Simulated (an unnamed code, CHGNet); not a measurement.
# CsCl-type AuZn (cubic form, which distorts at low temperature), formation enthalpy

Reference value: -0.235 ± 0.04 eV/atom (measured, temperature not stated, not corrected to a static lattice; as tabulated in Nepal et al. (2020), arXiv:2007.11150).

```
level (code)           value (eV/atom)
---------------------  ---------------
CHGNet 0.3.0 (CHGNet)           -0.263
PBE (unnamed code)                    -0.213
rVV10 (unnamed code)                     [?]
r²SCAN (unnamed code)                 -0.220
HSE06 (unnamed code)                  -0.259
```

Some entries are withheld; supply them.


- rVV10 (unnamed code), value (eV/atom): -0.186

Differences against the reference: CHGNet 0.3.0 -0.028 eV/atom, PBE +0.022 eV/atom, rVV10 +0.049 eV/atom, r²SCAN +0.015 eV/atom, HSE06 -0.024 eV/atom.

With a margin of 0.050 eV/atom (twice that across the reference) picked here for doubts on the reference and the settings, and for temperature and zero-point motion, these levels can't be ranked.

The measured value isn't corrected to a static lattice, so vibrations enter the comparison.  Density-functional levels without +SOC have no spin–orbit coupling, which shifts binding energies of heavy elements. CHGNet 0.3.0: its training energies hold corrections fitted to measured formation enthalpies, but only for compounds with anions such as oxides, not for intermetallics like AuZn. PBE, rVV10, r²SCAN, HSE06: symmetry holds this phase in the static calculation, where it need not be a minimum. HSE06: hybrids on metals are sensitive to the k mesh and can open a false gap. Each level is taken at its own relaxed cell. The unnamed code's density-functional and Hartree–Fock values are scalar-relativistic unless marked +SOC, with PAW data made under PBE.

Machine-learned potentials (CHGNet 0.3.0) are trained on DFT data, which may include these solids.

Differences are worked out from the printed values.
